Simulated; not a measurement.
A computed series for SiC: pressure series

Base system: SiC (space group Pnma, No. 62; a = 5.814 Å, b = 3.125 Å, c = 5.189 Å).

Cell and atoms are relaxed at each pressure.

The values are results of PBEsol (plane waves to 420 eV, PAW, no spin-orbit coupling), not measurements.

Notes on the quantities. hole mass: principal values.

| variant | gap character | volume per atom | hole mass | smallest direct gap | width of the top valence band |
|---|---|---|---|---|---|
| base | indirect, Γ → U | 11.79 Å³ | 0.60, 1.5, 2.2 mₑ | 3.01 eV | 2.13 eV |
| P = −2 GPa | indirect, Γ → U | 11.94 Å³ | 0.61, 1.5, 1.9 mₑ | 2.96 eV | 2.15 eV |
| P = −1 GPa | indirect, Γ → U | 11.86 Å³ | 0.59, 1.5, 2.1 mₑ | 2.99 eV | 2.14 eV |
| P = 0.3 GPa | indirect, Γ → U | 11.76 Å³ | 0.59, 1.5, 2.2 mₑ | 3.02 eV | 2.13 eV |
| P = 0.7 GPa | indirect, Γ → U | 11.73 Å³ | 0.59, 1.5, 2.2 mₑ | 3.03 eV | 2.12 eV |
| P = 1.5 GPa | indirect, Γ → U | 11.67 Å³ | … | 3.06 eV | 2.11 eV |
| P = 3 GPa | indirect, Γ → U | 11.54 Å³ | 0.53, 1.4, 2.0 mₑ | 3.10 eV | 2.09 eV |
| P = 5 GPa | indirect, Γ → U | 11.37 Å³ | 0.46, 1.5, 2.2 mₑ | 3.16 eV | 2.04 eV |
| P = 7.5 GPa | indirect, Y–Γ (67 % along) → Y–Γ (11 % along) | 11.14 Å³ | – | 3.23 eV | 2.05 eV |
| P = 10 GPa | indirect, Y–Γ (67 % along) → Y–Γ (11 % along) | 10.90 Å³ | – | 3.28 eV | … |

Q: Complete the table.

A: 
- P = 1.5 GPa, hole mass: 0.58, 1.5, 2.2 mₑ
- P = 10 GPa, width of the top valence band: 2.11 eV

Masses are band curvatures over ±0.01 Å⁻¹ around the edge. Over so short a step the heaviest mass carries numerical scatter, so its changes between 1.9 and 2.2 mₑ are not a trend with pressure. One number stands for values within 4 % of each other. No symmetry-breaking start was tried, so stability is untested. The base is a generated model structure; SiC need not exist in this form. This is not the ambient-pressure structure of SiC.

The program is a quantum-chemistry and plane-wave code.
